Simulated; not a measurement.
A geometry from early in the relaxation of the (110) surface of TaAs in its 1x1 cell (cut with top plane As + Ta, bottom plane As + Ta), outermost plane spacing 1.22 Å in the ideal cut.

```yaml
crystal:
  lattice:
    - [4.89725, 0.00000, 0.00000]
    - [2.44862, 5.86764, 0.00000]
    - [0.00000, 0.00000, 26.00000]
  atoms:
    - { symbol: As, position: [0.91758, 0.66485, 0.31164] }
    - { symbol: Ta, position: [0.49982, 0.50035, 0.31164] }
    - { symbol: As, position: [0.41757, 0.16485, 0.35873] }
    - { symbol: Ta, position: [0.99983, 0.00035, 0.35873] }
    - { symbol: As, position: [0.41757, 0.66485, 0.40582] }
    - { symbol: Ta, position: [0.99983, 0.50035, 0.40582] }
    - { symbol: As, position: [0.91758, 0.16485, 0.45291] }
    - { symbol: Ta, position: [0.49982, 0.00035, 0.45291] }
    - { symbol: As, position: [0.91758, 0.66485, 0.50000] }
    - { symbol: Ta, position: [0.49982, 0.50035, 0.50000] }
    - { symbol: As, position: [0.41757, 0.16485, 0.54709] }
    - { symbol: Ta, position: [0.99983, 0.00035, 0.54709] }
    - { symbol: As, position: [0.41757, 0.66485, 0.59418] }
    - { symbol: Ta, position: [0.99983, 0.50035, 0.59418] }
    - { symbol: As, position: [0.91758, 0.16485, 0.64127] }
    - { symbol: Ta, position: [0.49982, 0.00035, 0.64127] }
    - { symbol: As, position: [0.91758, 0.66485, 0.68836] }
    - { symbol: Ta, position: [0.49982, 0.50035, 0.68836] }
```

Set-up: 18 atoms, As9Ta9, 9.8 Å thick at the start (thin: gaps and levels are the slab's own); mesh 8x7x1; 0.1 eV smearing; dipole correction on; one frame; start symmetry kept, larger cells not searched; no spin, no spin-orbit, no U.

Task: Which of the free atoms feel forces over three tenths of the largest in PBE, and what are they?

Result: 

| atom | Fx (eV/Å) | Fy | Fz |
|---|---|---|---|
| Ta2 | 0.27 | 0.08 | 2.36 |
| Ta18 | -0.27 | 0.08 | -2.36 |
| As1 | -0.14 | 0.32 | -1.16 |
| As17 | 0.14 | 0.32 | 1.16 |
| As3 | 0.10 | -0.22 | -1.03 |
| As15 | -0.10 | -0.22 | 1.03 |
